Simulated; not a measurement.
Starting geometry of a relaxation of a model of amorphous Si30N40W, as a machine-learned potential (CHGNet) left it. It is a model cell: composition and starting density were chosen by hand, and all elements were melted together. Formal charges leave 6 electrons over.

```
CELL_PARAMETERS angstrom
      9.30528     0.00000     0.00000
      0.00000     9.30528     0.00000
      0.00000     0.00000     9.30528
ATOMIC_POSITIONS crystal
  Si 0.08334 0.03379 0.78286
  Si 0.26630 0.28636 0.86628
  Si 0.19246 0.24574 0.27852
  Si 0.88674 0.31143 0.81566
  Si 0.60424 0.45363 0.66215
  Si 0.14666 0.32028 0.61621
  Si 0.41914 0.15523 0.68814
  Si 0.80213 0.02793 0.96851
  Si 0.59632 0.28822 0.94498
  Si 0.56092 0.61081 0.93503
  Si 0.31340 0.58694 0.72267
  Si 0.02599 0.74589 0.65789
  Si 0.78769 0.74499 0.15726
  Si 0.54587 0.91339 0.47440
  Si 0.26038 0.83453 0.30158
  Si 0.43960 0.03225 0.19695
  Si 0.76214 0.65545 0.47148
  Si 0.01329 0.59023 0.99227
  Si 0.33053 0.85648 0.72853
  Si 0.08457 0.27486 0.03154
  Si 0.69150 0.15160 0.24568
  Si 0.97020 0.01905 0.23833
  Si 0.27639 0.79677 0.98683
  Si 0.43176 0.30473 0.40297
  Si 0.25867 0.53934 0.18381
  Si 0.60149 0.48468 0.22963
  Si 0.76898 0.73275 0.84639
  Si 0.79892 0.95409 0.64543
  Si 0.38265 0.62375 0.43700
  Si 0.02801 0.70513 0.32860
  N  0.69301 0.64490 0.29199
  N  0.36367 0.17580 0.27873
  N  0.21604 0.92494 0.86378
  N  0.95073 0.67411 0.49538
  N  0.55969 0.45397 0.04284
  N  0.85177 0.92760 0.12206
  N  0.40027 0.71410 0.86213
  N  0.75011 0.92071 0.82359
  N  0.44337 0.56115 0.59690
  N  0.20625 0.64703 0.33073
  N  0.65206 0.60449 0.77824
  N  0.98967 0.93147 0.65531
  N  0.41016 0.80389 0.41109
  N  0.70267 0.32932 0.79837
  N  0.68320 0.72280 0.01304
  N  0.19502 0.63626 0.03250
  N  0.74421 0.11673 0.58970
  N  0.21234 0.72724 0.65019
  N  0.70077 0.82690 0.53692
  N  0.72847 0.48191 0.52940
  N  0.17427 0.38496 0.16005
  N  0.96467 0.40841 0.96025
  N  0.42321 0.50030 0.29797
  N  0.33843 0.88438 0.13916
  N  0.58357 0.00782 0.31144
  N  0.94858 0.64927 0.16558
  N  0.08113 0.88899 0.31837
  N  0.21012 0.16414 0.71164
  N  0.22335 0.43354 0.75374
  N  0.21705 0.31908 0.44754
  N  0.95285 0.13425 0.88901
  N  0.44026 0.21545 0.86665
  N  0.44461 0.97550 0.63830
  N  0.68372 0.15466 0.05148
  N  0.08588 0.14150 0.16583
  N  0.85685 0.14065 0.32508
  N  0.62620 0.31528 0.31206
  N  0.95306 0.68454 0.83167
  N  0.96314 0.32339 0.64373
  N  0.49174 0.28439 0.57821
  W  0.80348 0.27873 0.49625
```

Level of theory: PBE, scalar-relativistic without spin-orbit coupling (plane waves to 420 eV, PAW). Sampling: the zone centre alone; Fermi-Dirac width 0.02 eV; no spin polarisation. The cell may change its volume and shape.

Cut-offs for bonds: Si-Si 2.60 Å, Si-N 2.20 Å, Si-W 2.74 Å, N-N 1.70 Å, N-W 2.56 Å, W-W 3.04 Å. Two cations that share two anions don't count as bonded, nor two that share one unless they lie closer than Si-Si 2.38 Å, Si-W 2.66 Å, W-W 2.95 Å.

Problem. What does the relaxation do?

Solution. The energy falls by 58 meV/atom in 41 steps, and the largest force component goes from 1.95 to 0.012 eV/Å. The calculation finished and met its thresholds. The volume changes by +0.4 %, to 808.7 Å³ (the energy change holds a step of up to some meV/atom where a fresh plane-wave basis is taken at the new cell). Stress components of up to 0.0 GPa stay. Mean coordination at one set of cut-offs (metal atoms count anions alone where O, N, F or Cl are present): Si 4.03 to 4.03, N 3.10 to 3.08, W 5.00 to 5.00. A later run seeded with moments lost them.

Problem. Which 6 atoms move most, and how (Å, apart from the cell's own change and a common shift)?

Solution. 
| atom | dx | dy | dz |
|---|---|---|---|
| Si24 | 0.80 | -0.83 | -0.01 |
| N60 | -0.79 | -0.03 | 0.10 |
| N47 | -0.32 | -0.40 | -0.33 |
| N32 | -0.16 | -0.32 | 0.46 |
| N53 | 0.18 | 0.50 | -0.19 |
| Si16 | -0.25 | 0.31 | -0.35 |
